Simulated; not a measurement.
Starting geometry of a relaxation of a model of amorphous Hf18O37Cu2, as a machine-learned potential (CHGNet) left it. It is a model cell: composition and starting density were chosen by hand, and all elements were melted together.

```
Cu2Hf18O37
1.0
    9.02159     0.00000     0.00000
    0.00000     9.02159     0.00000
    0.00000     0.00000     9.02159
Hf O Cu
18 37 2
Direct
  0.10248   0.32997   0.21121
  0.15809   0.96632   0.79355
  0.34815   0.79640   0.36058
  0.90737   0.11124   0.00150
  0.59405   0.49266   0.62401
  0.66524   0.12664   0.32314
  0.92637   0.26062   0.59831
  0.70139   0.75436   0.36150
  0.33137   0.19601   0.54677
  0.83930   0.74256   0.79946
  0.00555   0.64078   0.47904
  0.05769   0.00913   0.37691
  0.47938   0.46540   0.25354
  0.35636   0.29478   0.92205
  0.59679   0.09090   0.75219
  0.12219   0.67894   0.08480
  0.21049   0.55972   0.73210
  0.74871   0.47734   0.03104
  0.55318   0.90818   0.31663
  0.34775   0.64386   0.18729
  0.85673   0.11991   0.42802
  0.81856   0.18226   0.78918
  0.96530   0.91691   0.91083
  0.67967   0.88853   0.78465
  0.49601   0.12123   0.96263
  0.65061   0.32068   0.21928
  0.91383   0.82903   0.38224
  0.72651   0.54172   0.81633
  0.06459   0.05820   0.61327
  0.28339   0.00823   0.41881
  0.91065   0.64769   0.00267
  0.04643   0.74250   0.70130
  0.52249   0.31292   0.74813
  0.42379   0.60972   0.73517
  0.04641   0.11544   0.18503
  0.36138   0.03994   0.71560
  0.15496   0.83774   0.23992
  0.12033   0.25907   0.42495
  0.74953   0.36683   0.52789
  0.51277   0.45495   0.01221
  0.22531   0.67460   0.50422
  0.43384   0.37120   0.45271
  0.68375   0.61033   0.19986
  0.51915   0.63625   0.43416
  0.15788   0.14723   0.92316
  0.76171   0.03609   0.14145
  0.18893   0.50030   0.95109
  0.01664   0.46849   0.62179
  0.92017   0.33855   0.06078
  0.77741   0.67177   0.56651
  0.25534   0.79547   0.93001
  0.31400   0.32195   0.16201
  0.04708   0.54417   0.27306
  0.55888   0.11219   0.52834
  0.25144   0.33772   0.71282
  0.40505   0.93833   0.98629
  0.43559   0.65391   0.95460
```

Computed with PBE, scalar-relativistic without spin-orbit coupling (plane waves to 420 eV, PAW). Sampling: the zone centre alone; Fermi-Dirac width 0.02 eV; no spin polarisation. The cell may change its shape at fixed volume.

Bonds are counted up to Hf-Hf 3.34 Å, Hf-O 2.70 Å, Hf-Cu 3.12 Å, O-O 1.58 Å, O-Cu 2.38 Å, Cu-Cu 2.90 Å. Two cations that share two anions don't count as bonded, nor two that share one unless they lie closer than Hf-Hf 3.25 Å, Hf-Cu 3.04 Å, Cu-Cu 2.82 Å.

**Question.** What does the relaxation do?

**Answer.** The energy falls by 29 meV/atom in 20 steps, and the largest force component goes from 0.81 to 0.011 eV/Å. The calculation finished and met its thresholds. Stress components of up to 1.9 GPa stay. Mean coordination at one set of cut-offs (metal atoms count anions alone where O, N, F or Cl are present): Hf 6.06 to 6.39, O 3.11 to 3.24, Cu 3.00 to 2.50.

**Question.** Which 12 atoms move most, and how (Å, apart from the cell's own change and a common shift)?

**Answer.** 
```json
[
 {"atom": "Cu57", "dx": "1.05", "dy": "0.35", "dz": "-0.47"},
 {"atom": "Hf4", "dx": "-0.59", "dy": "-0.19", "dz": "0.28"},
 {"atom": "O46", "dx": "-0.19", "dy": "-0.36", "dz": "0.53"},
 {"atom": "O38", "dx": "0.45", "dy": "-0.19", "dz": "-0.41"},
 {"atom": "O30", "dx": "-0.21", "dy": "-0.24", "dz": "0.55"},
 {"atom": "Hf1", "dx": "0.19", "dy": "-0.23", "dz": "-0.48"},
 {"atom": "O42", "dx": "0.34", "dy": "-0.23", "dz": "-0.24"},
 {"atom": "O36", "dx": "-0.19", "dy": "0.32", "dz": "0.29"},
 {"atom": "Hf6", "dx": "-0.12", "dy": "0.29", "dz": "0.33"},
 {"atom": "Hf7", "dx": "-0.30", "dy": "-0.06", "dz": "0.30"},
 {"atom": "O24", "dx": "-0.10", "dy": "-0.19", "dz": "0.36"},
 {"atom": "O22", "dx": "-0.35", "dy": "-0.11", "dz": "0.14"}
]
```
